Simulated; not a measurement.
**Step by step: energy of one form of CaMg(HO)4 over another**

We look at the energy of one form of CaMg(HO)4 over another. The value is E(A) − E(B), in meV per atom.

A: CaMg(HO)4 (P2/m), 10 atoms in the cell; this is a hypothetical ordering of Mg and Ca on the metal sites of the layered brucite structure, with both metals in every layer.
```
CELL_PARAMETERS angstrom
      0.00000    -3.36221     0.00000
     -4.69230     0.00000     0.04305
      0.05204     0.00000    -5.90132
ATOMIC_POSITIONS crystal
  Mg 0.00000 0.00000 0.00000
  H  0.00000 0.44086 0.71115
  H  0.50000 0.56451 0.85418
  O  0.00000 0.23461 0.69923
  O  0.50000 0.77129 0.84999
  Ca 0.50000 0.00000 0.50000
  H  0.50000 0.43549 0.14582
  H  0.00000 0.55914 0.28885
  O  0.50000 0.22871 0.15001
  O  0.00000 0.76539 0.30077
```

B: CaMg(HO)4 (P-3m1), 10 atoms in the cell; this is a hypothetical ordering on the same sites, with layers of Mg and layers of Ca in turn.
```yaml
crystal:
  lattice:
    - [3.36823, 0.00000, 0.00000]
    - [-1.68412, 2.91698, 0.00000]
    - [0.00000, 0.00000, 9.42995]
  atoms:
    - { symbol: Mg, position: [0.00000, 0.00000, 0.00000] }
    - { symbol: H, position: [0.66667, 0.33333, 0.26663] }
    - { symbol: H, position: [0.33333, 0.66667, 0.20826] }
    - { symbol: O, position: [0.66667, 0.33333, 0.36946] }
    - { symbol: O, position: [0.33333, 0.66667, 0.10522] }
    - { symbol: Ca, position: [0.00000, 0.00000, 0.50000] }
    - { symbol: H, position: [0.66667, 0.33333, 0.79174] }
    - { symbol: H, position: [0.33333, 0.66667, 0.73337] }
    - { symbol: O, position: [0.66667, 0.33333, 0.89478] }
    - { symbol: O, position: [0.33333, 0.66667, 0.63054] }
```

The program with PAW potentials; structures come from PBE+D3(BJ) relaxations, nuclei static, no net charge. The program runs with its default PAW set. Other levels take these structures. The lattices are those relaxed with PBE+D3(BJ), so at other levels the solids can be strained, which adds to the spread.

Total energies of the cells in eV, at zero smearing width. They compare only within one column; the weights balance every element.

```tsv
cell	atoms	weight	PBE+D3(BJ)	LDA
A: CaMg(HO)4 (P2/m)	10	+1	-6083.02960	-5966.07037
B: CaMg(HO)4 (P-3m1)	10	−1	-6082.89493	-5965.95169
```

PBE+D3(BJ): (-6083.02960) − (-6082.89493) = -0.135 eV; dividing by 10 atoms gives -13 meV/atom.

LDA: (-5966.07037) − (-5965.95169) = -0.119 eV; dividing by 10 atoms gives -12 meV/atom.

What follows from the PBE+D3(BJ) value: Against the thermal energy at 300 K, k_BT = 25.9 meV, the difference of 13.5 meV per atom is 0.52 k_BT. To turn the order at 1000 K, where k_BT = 86.2 meV, the higher one would need 0.16 k_B per atom more entropy.
